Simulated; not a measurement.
Gaps of 9 crystals under hydrostatic pressure

Cells relaxed with PBEsol to the stress (compression positive), bands by r2SCAN with spin-orbit coupling, rigid bands (plane waves, PAW). The ln V is that of the volume.

```tsv
Crystal	gap unloaded (eV)	tension (GPa)	ln V (%)	gap (eV)	compression (GPa)	ln V (%)	gap (eV)
diamond-structure Si (Fd-3m)	0.745	-3.60	4.20	0.816	3.60	-3.56	0.681
zincblende GaAs (F-43m)	0.891	-1.20	1.81	0.747	1.20	-1.67	1.025
zincblende CdTe (F-43m)	1.006	-0.50	1.26	0.966	1.00	-2.29	1.080
wurtzite InP (P6_3mc)	1.166	-1.00	1.56	1.073	1.00	-1.45	1.252
wurtzite ZnO (P6_3mc)	1.220	-4.40	3.26	1.173	4.40	-2.85	1.261
zincblende BAs (F-43m)	1.300	-6.40	5.05	1.348	6.40	-4.19	1.256
zincblende GaN (F-43m)	2.166	-4.00	2.23	2.016	4.00	-2.03	2.303
wurtzite GaN (P6_3mc)	2.348	-4.00	2.23	2.192	4.00	-2.03	2.489
wurtzite AlN (P6_3mc)	4.820	-4.50	2.35	4.616	4.50	-2.16	5.008
```

**Question.** Work out the change of the gap per unit ln V on each side. Which crystal answers most strongly to tension, and does the size follow the gap?

**Answer.** 
| Crystal | tension (eV) | compression (eV) |
|---|---|---|
| Si (Fd-3m) | 1.7 | 1.8 |
| GaAs (F-43m) | -8.0 | -8.0 |
| CdTe (F-43m) | -3.2 | -3.2 |
| InP (P6_3mc) | -6.0 | -5.9 |
| ZnO (P6_3mc) | -1.4 | -1.4 |
| BAs (F-43m) | 1.0 | 1.1 |
| GaN (F-43m) | -6.7 | -6.7 |
| GaN (P6_3mc) | -7.0 | -6.9 |
| AlN (P6_3mc) | -8.7 | -8.7 |

Strongest under tension, with those that 0.01 eV in the gaps can't tell from it: GaAs (F-43m), AlN (P6_3mc). The rank correlation of the size under tension with the unloaded gap is 0.35. In all 9 crystals the two values have the same sign, so none shows a turning point of the gap near zero load.

Gaps are resolved to about 0.01 eV, and the values are means up to the load shown; the lowest valley can differ between crystals and loads. Every relaxation keeps its starting phase, so transitions and fracture can't show.

InP (P6_3mc) is not the form stable at room temperature and pressure; it is a metastable, high-pressure, high- or low-temperature or hypothetical form. GaN (F-43m) is not the form stable at room temperature and pressure; it is a metastable, high-pressure, high- or low-temperature or hypothetical form.
